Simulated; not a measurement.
Input and output of a self-consistent single point for RhCl₃ (P1, 8 atoms in the cell) (unnamed code).

Method: LDA (PW92), PAW files made with PBE (plane waves; the unnamed code).

The change in words: atoms moved at random. Reference geometry:
```yaml
crystal:
  lattice:
    - [3.00027, -5.19655, 0.00000]
    - [3.00027, 5.19655, 0.00000]
    - [-1.95987, 0.00000, 5.88313]
  atoms:
    - { symbol: Rh, position: [0.16664, 0.83336, 0.00000] }
    - { symbol: Rh, position: [0.83336, 0.16664, 0.00000] }
    - { symbol: Cl, position: [0.92422, 0.57280, 0.22317] }
    - { symbol: Cl, position: [0.07578, 0.42720, 0.77683] }
    - { symbol: Cl, position: [0.42720, 0.07578, 0.77683] }
    - { symbol: Cl, position: [0.57280, 0.92422, 0.22317] }
    - { symbol: Cl, position: [0.77831, 0.77831, 0.77618] }
    - { symbol: Cl, position: [0.22169, 0.22169, 0.22382] }
```

Reference input (self-consistent single point, DFT, LDA (PW92), plane waves, PAW files made with PBE): basis.ecutwfc = 420 eV; kpoints.mp_grid.grid = 4 4 3; hamiltonian.xc = lda; hamiltonian.pseudopotentials = {kind: paw} (the program's default PAW files); scf.occupations.method = fixed. This run's input differs from it in these lines:

Unnamed-code input:
```diff
@@ -7,10 +7,10 @@
   atoms:
-    - { symbol: Rh, position: [0.166640, 0.833360, 0.000000] }
-    - { symbol: Rh, position: [0.833360, 0.166640, 0.000000] }
-    - { symbol: Cl, position: [0.924220, 0.572800, 0.223170] }
-    - { symbol: Cl, position: [0.075780, 0.427200, 0.776830] }
-    - { symbol: Cl, position: [0.427200, 0.075780, 0.776830] }
-    - { symbol: Cl, position: [0.572800, 0.924220, 0.223170] }
-    - { symbol: Cl, position: [0.778310, 0.778310, 0.776180] }
-    - { symbol: Cl, position: [0.221690, 0.221690, 0.223820] }
+    - { symbol: Rh, position: [0.172305, 0.833438, -0.002154] }
+    - { symbol: Rh, position: [0.819579, 0.164087, 0.003688] }
+    - { symbol: Cl, position: [0.919397, 0.569075, 0.228463] }
+    - { symbol: Cl, position: [0.087762, 0.434806, 0.778608] }
+    - { symbol: Cl, position: [0.430077, 0.082401, 0.775499] }
+    - { symbol: Cl, position: [0.571138, 0.926418, 0.214508] }
+    - { symbol: Cl, position: [0.789357, 0.778255, 0.776211] }
+    - { symbol: Cl, position: [0.210386, 0.211521, 0.225178] }
 basis:
```

Output, abridged:

```
SCF iter   1: F=—  HF=-18829.182398 eV  |F-HF|=—  |Δ(HF+E_count)|=         —  Δρ=6.86e-2  dr2=1.25e1  ethr=3.10e-3  ⟨swp⟩=5.0  Hψ=4151  notcnv=0  defer=130
all-band conjugate gradients solve this SCF's bands
preconditioner: auto → Resta (q_TF=auto, 2.356 Å⁻¹)
SCF iter   2: F=—  HF=-18827.239875 eV  |F-HF|=—  |Δ(HF+E_count)|=    1.94e0  Δρ=4.58e-2  dr2=2.26e0  ethr=3.10e-3  ⟨swp⟩=3.0  Hψ=2548  notcnv=0  defer=104
   [... lines left out ...]
SCF iter   8: F=—  HF=-18826.696816 eV  |F-HF|=—  |Δ(HF+E_count)|=   8.13e-6  Δρ=1.11e-4  dr2=3.42e-5  ethr=7.04e-7  ⟨swp⟩=2.2  Hψ=1586  notcnv=0  defer=104
SCF iter   9: F=—  HF=-18826.696859 eV  |F-HF|=—  |Δ(HF+E_count)|=   4.33e-5  Δρ=2.44e-5  dr2=1.80e-6  ethr=4.50e-8  ⟨swp⟩=2.4  Hψ=1914  notcnv=0  defer=104
SCF iter  10: F=—  HF=-18826.696860 eV  |F-HF|=—  |Δ(HF+E_count)|=   5.92e-7  Δρ=7.86e-6  dr2=1.62e-7  ethr=2.37e-9  ⟨swp⟩=2.1  Hψ=1773  notcnv=0  defer=104
SCF iter  11: F=-18826.696860 eV  HF=-18826.696860 eV  |F-HF|=5.40e-9  |Δ(HF+E_count)|=   1.61e-8  Δρ=2.67e-6  dr2=2.21e-8  ethr=1.32e-10  ⟨swp⟩=16.2  Hψ=6840  notcnv=0
SCF 1 converged in 11 iterations: F = -18826.696860 eV  dr2 = 2.21e-8
Free energy (F): -18826.696860 eV
Internal energy: -18826.696860 eV  (E = F + TS)
E sigma→0 (E₀):  -18826.696860 eV
Fermi energy:    4.834351 eV
--- Forces (eV/Å), atoms counted from 1 ---
  atom   1  Rh    -0.45689124     0.59553329     0.23966221
  atom   2  Rh     1.48002012    -1.22666420    -0.67232318
  atom   3  Cl     0.45606007    -0.19036722    -0.71373456
  atom   4  Cl    -0.59186958     0.17634091     0.51871210
  atom   5  Cl    -0.39369666    -0.04898409     0.41784326
  atom   6  Cl    -0.38567758     0.01747541     0.22453717
  atom   7  Cl     0.11067556     0.53472877     0.41069766
  atom   8  Cl    -0.21862063     0.14195636    -0.42543464
--- Stress (GPa, compression-positive) ---
       -3.815652      -0.563884       0.928797
       -0.563884      -4.019174      -0.841663
        0.928797      -0.841663      -3.682290
  P = ⅓ Tr σ = -3.8390 GPa (-38.390 kbar)
  The stress holds the Pulay correction. Without it, at fixed plane waves, as pw.x and ABINIT print it: P = -3.8661 GPa
```

The run converged in 11 iterations. Against the reference run the free energy rises by 18.9 meV/atom, the pressure goes from -4.52 to -3.84 GPa, the largest force goes from 0.579 to 2.036 eV/Å and the gap on the mesh goes from 1.385 to 1.248 eV.

The starting cell comes from a database of computed structures (which also holds hypothetical and non-ambient phases and stackings), without a prior relaxation at this level. For this run, on top of that: atoms moved at random. With a pressure of about -4 GPa the cell is away from its equilibrium volume at this level. Forces in this geometry exceed 1 eV/Å. The unnamed code's pressure includes its estimate of the finite-basis (Pulay) stress.
